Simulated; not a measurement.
## Hf3N4: response to strain

The reference is Hf₃N₄ (space group I-43d, No. 220; a = 6.7342 Å). Axes: x, y, z lie along the cube axes.

Strains are applied to the cell and any free atomic positions relax.

Levels (PAW): PBE (420 eV, no spin-orbit coupling); PBEsol (420 eV, scalar-relativistic without spin-orbit coupling).

The base cell above is that of PBE; each level relaxes its own structures.

| case | pressure, PBE | pressure, PBEsol |
|---|---|---|
| isotropic strain −3.08 % | 26.88 GPa | 30.79 GPa |
| uniaxial strain ε_xx = +1.44 % | -2.67 GPa | -3.36 GPa |
| strain tensor (xx, yy, zz, yz, xz, xy) = (+0.59, −1.61, −0.82, −1.28, −0.06, +1.00) % | 4.85 GPa | 5.58 GPa |
| tensor shear ε_xy = +1.88 % | 0.78 GPa | 0.66 GPa |

The two levels differ by at most about 3.91 GPa. They put the cases in the same order.

No phonon test of stability was made.
